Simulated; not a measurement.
Take NbN in the rock salt structure (space group Fm-3m, No. 225; a = 4.380 Å) as the base.

Now apply this change: Ta replaces 75.0 % of the Nb, ordered in a cell of 8 atoms (starting symmetry Pm-3m) and fully relaxed.

The other end (x = 1) is TaN in the rock salt structure (space group Fm-3m, No. 225): 10.46 Å³/atom, gap zero; this end may not be an ambient phase.

Levels (PAW, earlier PAW set): PBEsol (420 eV, no spin-orbit coupling); r2SCAN (500 eV, no spin-orbit coupling).

The geometry is relaxed with PBEsol.

| Quantity | Result |
|---|---|
| PBEsol pressure | 0.0 GPa |

With r2SCAN at the same geometry, the pressure goes from zero to 5.8 GPa.

Single points use the geometry relaxed with PBEsol. Their cutoffs differ, which shifts pressures a little. Each cell is one ordered arrangement of few atoms, which overstates ordering effects compared with a random alloy. No phonon test of stability was made. All final runs are without spin polarisation. This is not the structure that TaN has at room temperature and ambient pressure.
